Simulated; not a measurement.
Relaxed 54-atom cells of (Si,Ge) in the diamond type, of low symmetry and near-random order, with the end members in the same type and cell. Here −b is the interaction parameter Ω of a regular solution. Left out are ordered and sheared cells and those that changed their type; one cell stands for each fraction.

All values below come from PBE (plane waves to 420 eV, PAW). Scalar-relativistic, without spin–orbit coupling; PBE gaps are too small against experiment.

```json
[
 {"cell": "Si", "fraction of Ge": "0", "mixing enthalpy (meV a mixed site)": "0"},
 {"cell": "GeSi2", "fraction of Ge": "0.3333", "mixing enthalpy (meV a mixed site)": "15"},
 {"cell": "Ge37Si17", "fraction of Ge": "0.6852", "mixing enthalpy (meV a mixed site)": "withheld"},
 {"cell": "Ge22Si5", "fraction of Ge": "0.8148", "mixing enthalpy (meV a mixed site)": "12"},
 {"cell": "Ge", "fraction of Ge": "1", "mixing enthalpy (meV a mixed site)": "0"}
]
```

**Question.** Fit y = y0 + (y1 − y0) x − b x (1 − x), with y0 and y1 the end rows to the rows shown by least squares, with x the second column and y the third, and predict the withheld row.

**Answer.** The fit gives b = -71, with a root-mean-square miss of 0.8 on the rows shown. At x = 0.6852 it predicts 15; the run gives 16, a miss of -1.
